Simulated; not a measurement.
Starting structure for the (111)B surface of zinc-blende GaSb, Sb-terminated, ideal Sb-terminated 1x1 (bottom of the slab: 3 H on 4 bottom sites).

```
CELL_PARAMETERS angstrom
      8.78596     0.00000     0.00000
     -4.39298     7.60887     0.00000
      0.00000     0.00000    29.50000
ATOMIC_POSITIONS crystal
  Ga 0.33333 0.16667 0.32937
  Ga 0.83333 0.16667 0.32937
  Ga 0.33333 0.66667 0.32937
  Ga 0.83333 0.66667 0.32937
  Sb 0.16667 0.33333 0.35977
  Sb 0.66667 0.33333 0.35977
  Sb 0.16667 0.83333 0.35977
  Sb 0.66667 0.83333 0.35977
  Ga 0.16667 0.33333 0.45096
  Ga 0.66667 0.33333 0.45096
  Ga 0.16667 0.83333 0.45096
  Ga 0.66667 0.83333 0.45096
  Sb 0.00000 0.00000 0.48135
  Sb 0.50000 0.00000 0.48135
  Sb 0.00000 0.50000 0.48135
  Sb 0.50000 0.50000 0.48135
  Ga 0.00000 0.00000 0.57254
  Ga 0.50000 0.00000 0.57254
  Ga 0.00000 0.50000 0.57254
  Ga 0.50000 0.50000 0.57254
  Sb 0.33333 0.16667 0.60294
  Sb 0.83333 0.16667 0.60294
  Sb 0.33333 0.66667 0.60294
  Sb 0.83333 0.66667 0.60294
  Ga 0.33333 0.16667 0.69413
  Ga 0.83333 0.16667 0.69413
  Ga 0.33333 0.66667 0.69413
  Ga 0.83333 0.66667 0.69413
  Sb 0.16667 0.33333 0.72453
  Sb 0.66667 0.33333 0.72453
  Sb 0.16667 0.83333 0.72453
  Sb 0.66667 0.83333 0.72453
  H  0.33333 0.16667 0.27547
  H  0.83333 0.16667 0.27547
  H  0.33333 0.66667 0.27547
```

Calculation: PBE (plane waves to 420 eV, PAW).

Set-up: 35 atoms, 13.2 Å thick at the start with caps and adatoms (thin: gaps and levels are the slab's own); mesh 3x3x1; 0.025 eV smearing; dipole correction on; 8 atoms held, the rest relaxed; held to the start's symmetry, so lower structures may exist; spin-polarised, no spin-orbit, no U. Held atoms (counted from 1): 9, 10, 11, 12, 13, 14, 15, 16.

Which atoms move most when this structure relaxes, how far, and what energy is gained?

the energy falls by 0.56 eV; like top atoms buckled by 1.0 Å. The run ends with a moment of 0.0 μB a cell, a value that depends on the mesh. It is one candidate, not shown to be the stable structure of the face. Moves over a fifth of the largest (Å, atoms counted from 1):

| atom | Δx | Δy | Δz |
|---|---|---|---|
| Sb29 | 0.00 | 0.00 | -0.70 |
| Ga4 | 0.00 | 0.00 | 0.55 |
| Sb30 | 0.00 | 0.06 | 0.29 |
| Sb31 | -0.05 | -0.03 | 0.29 |
| Sb32 | 0.05 | -0.03 | 0.29 |
| Ga25 | 0.16 | -0.09 | 0.09 |
| Ga26 | -0.16 | -0.09 | 0.09 |
| Ga27 | 0.00 | 0.19 | 0.09 |

Path of the relaxation:

```json
[
 {"step": "1", "E − E_final (eV)": "0.559"},
 {"step": "2", "E − E_final (eV)": "0.348"},
 {"step": "3", "E − E_final (eV)": "0.242"},
 {"step": "4", "E − E_final (eV)": "0.189"},
 {"step": "6", "E − E_final (eV)": "0.071"},
 {"step": "7", "E − E_final (eV)": "0.012"},
 {"step": "9", "E − E_final (eV)": "0.001"},
 {"step": "10", "E − E_final (eV)": "0.000"}
]
```
